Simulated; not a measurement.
Consider this model of amorphous carbon (C₁₀₀). The frame is taken from the quench, at a set temperature of 300 K (mean kinetic temperature of the stretch 500 K), run with the CHGNet potential and a short-range wall. The volume is set by the preparation, not predicted. It is a model cell: composition and starting density were chosen by hand, and all elements were melted together. Levels lie close to the Fermi energy in this frame, and no moments were tried. The stretch lasted under a few ps.

```yaml
crystal:
  lattice:
    - [9.80323, 0.00000, 0.00000]
    - [0.00000, 9.80323, 0.00000]
    - [0.00000, 0.00000, 9.80323]
  atoms:
    - { symbol: C, position: [0.65622, 0.26719, 0.04854] }
    - { symbol: C, position: [0.67129, 0.40266, 0.48853] }
    - { symbol: C, position: [0.54765, 0.32049, 0.49129] }
    - { symbol: C, position: [0.22240, 0.41970, 0.83402] }
    - { symbol: C, position: [0.64361, 0.90115, 0.93195] }
    - { symbol: C, position: [0.40763, 0.33249, 0.52203] }
    - { symbol: C, position: [0.86942, 0.07974, 0.75137] }
    - { symbol: C, position: [0.54994, 0.54627, 0.84140] }
    - { symbol: C, position: [0.92254, 0.47628, 0.18807] }
    - { symbol: C, position: [0.77131, 0.68242, 0.86413] }
    - { symbol: C, position: [0.53685, 0.34052, 0.10221] }
    - { symbol: C, position: [0.08729, 0.57059, 0.55695] }
    - { symbol: C, position: [0.53993, 0.48553, 0.10722] }
    - { symbol: C, position: [0.37767, 0.22948, 0.62409] }
    - { symbol: C, position: [0.25760, 0.23136, 0.68824] }
    - { symbol: C, position: [0.33450, 0.90318, 0.67637] }
    - { symbol: C, position: [0.71090, 0.77691, 0.94412] }
    - { symbol: C, position: [0.79646, 0.71542, 0.57488] }
    - { symbol: C, position: [0.76610, 0.07173, 0.65558] }
    - { symbol: C, position: [0.53161, 0.89288, 0.03402] }
    - { symbol: C, position: [0.01658, 0.48919, 0.29821] }
    - { symbol: C, position: [0.95939, 0.03798, 0.97930] }
    - { symbol: C, position: [0.84778, 0.35929, 0.16082] }
    - { symbol: C, position: [0.70928, 0.02482, 0.94676] }
    - { symbol: C, position: [0.98429, 0.14601, 0.69530] }
    - { symbol: C, position: [0.57860, 0.60927, 0.71454] }
    - { symbol: C, position: [0.84068, 0.04073, 0.88843] }
    - { symbol: C, position: [0.69627, 0.75829, 0.08929] }
    - { symbol: C, position: [0.58859, 0.92837, 0.53927] }
    - { symbol: C, position: [0.99069, 0.92036, 0.57552] }
    - { symbol: C, position: [0.08526, 0.71092, 0.49422] }
    - { symbol: C, position: [0.21397, 0.29770, 0.06074] }
    - { symbol: C, position: [0.12910, 0.70402, 0.35752] }
    - { symbol: C, position: [0.42378, 0.79897, 0.40857] }
    - { symbol: C, position: [0.60720, 0.85093, 0.15213] }
    - { symbol: C, position: [0.21039, 0.56460, 0.01557] }
    - { symbol: C, position: [0.72596, 0.64932, 0.17834] }
    - { symbol: C, position: [0.66559, 0.52925, 0.43885] }
    - { symbol: C, position: [0.46658, 0.65073, 0.45421] }
    - { symbol: C, position: [0.31445, 0.99019, 0.93533] }
    - { symbol: C, position: [0.11476, 0.58715, 0.27515] }
    - { symbol: C, position: [0.88720, 0.48593, 0.83893] }
    - { symbol: C, position: [0.08043, 0.96169, 0.98848] }
    - { symbol: C, position: [0.13883, 0.82809, 0.00511] }
    - { symbol: C, position: [0.59211, 0.18809, 0.54954] }
    - { symbol: C, position: [0.30687, 0.87737, 0.43040] }
    - { symbol: C, position: [0.29949, 0.25851, 0.17137] }
    - { symbol: C, position: [0.16945, 0.31461, 0.74674] }
    - { symbol: C, position: [0.33096, 0.56781, 0.65068] }
    - { symbol: C, position: [0.84228, 0.57447, 0.10028] }
    - { symbol: C, position: [0.63020, 0.13314, 0.01627] }
    - { symbol: C, position: [0.91257, 0.38949, 0.51998] }
    - { symbol: C, position: [0.99731, 0.17252, 0.99121] }
    - { symbol: C, position: [0.48280, 0.11976, 0.61655] }
    - { symbol: C, position: [0.25295, 0.20744, 0.29756] }
    - { symbol: C, position: [0.43268, 0.99626, 0.01609] }
    - { symbol: C, position: [0.77773, 0.32727, 0.54883] }
    - { symbol: C, position: [0.14853, 0.82281, 0.27695] }
    - { symbol: C, position: [0.09225, 0.27938, 0.43359] }
    - { symbol: C, position: [0.63674, 0.83270, 0.30073] }
    - { symbol: C, position: [0.90732, 0.27496, 0.96783] }
    - { symbol: C, position: [0.79511, 0.29606, 0.05798] }
    - { symbol: C, position: [0.20201, 0.94167, 0.33337] }
    - { symbol: C, position: [0.76029, 0.65306, 0.45509] }
    - { symbol: C, position: [0.47596, 0.98096, 0.63031] }
    - { symbol: C, position: [0.08602, 0.13462, 0.45737] }
    - { symbol: C, position: [0.72471, 0.18737, 0.57517] }
    - { symbol: C, position: [0.22544, 0.50182, 0.55907] }
    - { symbol: C, position: [0.01844, 0.07151, 0.56697] }
    - { symbol: C, position: [0.48747, 0.12045, 0.05044] }
    - { symbol: C, position: [0.73790, 0.72274, 0.32443] }
    - { symbol: C, position: [0.54362, 0.56585, 0.35686] }
    - { symbol: C, position: [0.74087, 0.64601, 0.70462] }
    - { symbol: C, position: [0.16004, 0.62681, 0.13596] }
    - { symbol: C, position: [0.54233, 0.51413, 0.96448] }
    - { symbol: C, position: [0.28303, 0.54541, 0.79571] }
    - { symbol: C, position: [0.19220, 0.05145, 0.99050] }
    - { symbol: C, position: [0.23093, 0.78304, 0.90339] }
    - { symbol: C, position: [0.18048, 0.07873, 0.36095] }
    - { symbol: C, position: [0.46062, 0.60437, 0.61050] }
    - { symbol: C, position: [0.10224, 0.83141, 0.56211] }
    - { symbol: C, position: [0.25384, 0.87632, 0.57212] }
    - { symbol: C, position: [0.73406, 0.94637, 0.58654] }
    - { symbol: C, position: [0.99725, 0.37495, 0.39216] }
    - { symbol: C, position: [0.30111, 0.89229, 0.82742] }
    - { symbol: C, position: [0.29104, 0.41085, 0.46678] }
    - { symbol: C, position: [0.84825, 0.86010, 0.58687] }
    - { symbol: C, position: [0.57857, 0.57138, 0.21899] }
    - { symbol: C, position: [0.22656, 0.31606, 0.38577] }
    - { symbol: C, position: [0.43611, 0.24437, 0.10580] }
    - { symbol: C, position: [0.20927, 0.42235, 0.98301] }
    - { symbol: C, position: [0.83596, 0.57531, 0.94285] }
    - { symbol: C, position: [0.13882, 0.19001, 0.02208] }
    - { symbol: C, position: [0.55618, 0.87090, 0.41529] }
    - { symbol: C, position: [0.86562, 0.54017, 0.70796] }
    - { symbol: C, position: [0.16311, 0.76961, 0.13376] }
    - { symbol: C, position: [0.25763, 0.63904, 0.89980] }
    - { symbol: C, position: [0.02878, 0.26606, 0.76018] }
    - { symbol: C, position: [0.93551, 0.34205, 0.84502] }
    - { symbol: C, position: [0.95398, 0.49650, 0.59171] }
```

Method: PBE-D3(BJ), scalar-relativistic without spin-orbit coupling (plane waves to 420 eV, PAW). Sampling: one k-point at (1/4, 1/4, 1/4); Fermi-Dirac width 0.05 eV; no spin polarisation. One k-point is coarse where levels lie close to the Fermi energy, as here: forces can move by some tenths of an eV/Å on a denser mesh.

What static pressure (without the ions' kinetic part) does the frame have on this sampling and cutoff?

4.39 GPa

Predict the force on each atom.


```csv
atom,Fx,Fy,Fz
C1,0.67,-0.06,-0.59
C2,-1.12,-1.49,0.06
C3,-0.44,-2.08,1.04
C4,0.10,0.55,1.57
C5,-1.41,1.51,-0.71
C6,1.74,1.26,-0.56
C7,-1.45,-0.94,3.75
C8,-0.22,0.67,-0.90
C9,-2.06,-1.84,-1.04
C10,-0.32,0.75,-0.06
C11,1.00,-1.40,-0.07
C12,-0.80,-0.98,0.16
C13,-0.03,1.76,-0.35
C14,-1.26,-1.78,0.04
C15,1.74,-0.17,-0.31
C16,3.78,1.83,4.68
C17,1.32,-1.07,0.97
C18,-0.52,1.32,0.65
C19,-0.80,0.26,-3.20
C20,0.36,1.06,1.04
C21,-1.19,-1.65,-1.35
C22,0.00,-0.53,0.50
C23,2.56,3.13,2.32
C24,-2.78,0.77,-0.71
C25,0.81,-0.64,-0.96
C26,-0.99,-1.62,-0.76
C27,1.86,-0.07,-1.85
C28,-0.05,-0.18,-0.89
C29,1.17,-1.29,0.29
C30,-0.87,-1.08,0.30
C31,1.06,-4.99,-1.27
C32,-0.58,3.79,-0.45
C33,-0.19,0.29,1.93
C34,0.73,-1.17,0.47
C35,-0.64,-0.56,0.87
C36,-0.27,-1.16,1.80
C37,2.76,-0.40,0.65
C38,1.70,2.28,0.28
C39,-0.33,-0.34,-0.68
C40,1.61,1.53,1.52
C41,1.41,0.32,-1.82
C42,1.10,-1.64,-1.33
C43,0.35,-0.40,-0.36
C44,0.12,0.03,1.07
C45,-3.37,2.12,-1.36
C46,-1.41,0.77,1.92
C47,2.51,-0.31,-1.25
C48,-0.86,-1.31,0.03
C49,-2.43,-1.48,1.66
C50,-0.40,-0.24,-1.39
C51,-0.96,-0.70,-0.93
C52,-1.52,-1.25,-0.93
C53,2.67,-0.91,1.93
C54,-1.02,0.34,0.20
C55,-0.21,-2.10,0.86
C56,-1.77,-0.14,-0.58
C57,0.81,-1.14,-0.76
C58,0.01,-0.13,-3.40
C59,-0.22,1.46,-1.34
C60,2.16,-1.09,0.18
C61,-1.33,1.58,-2.59
C62,-1.30,0.65,0.02
C63,1.97,-1.58,0.88
C64,-1.67,-0.90,-1.83
C65,-1.65,-0.30,-0.06
C66,0.19,-1.25,1.08
C67,3.40,1.33,1.63
C68,1.02,1.63,-1.31
C69,0.22,0.48,1.77
C70,0.44,0.24,1.43
C71,-0.50,2.40,-2.35
C72,-0.52,1.95,2.92
C73,1.87,-0.18,1.43
C74,0.92,-0.82,0.57
C75,0.90,0.87,1.19
C76,0.35,0.11,-2.85
C77,-0.20,1.46,0.32
C78,0.81,-0.71,-3.04
C79,-0.20,2.75,-2.02
C80,2.30,1.37,-0.86
C81,0.38,4.05,2.37
C82,-3.05,-1.53,-3.08
C83,-0.79,1.44,1.72
C84,-0.20,-0.52,2.68
C85,-1.20,-2.16,-2.29
C86,0.49,0.62,1.33
C87,0.10,-0.37,-1.83
C88,-0.18,-1.48,-3.22
C89,-0.76,-0.49,-0.64
C90,-1.45,-0.96,1.44
C91,-0.12,-0.39,-0.83
C92,0.32,-0.27,2.17
C93,-0.50,-4.21,-2.20
C94,-0.44,0.08,-0.29
C95,-0.79,-1.18,-0.16
C96,-2.86,1.75,0.95
C97,-0.86,1.67,1.47
C98,0.90,0.64,-1.20
C99,-0.62,2.53,3.02
C100,1.00,2.22,1.69
```
(forces in eV/Å)
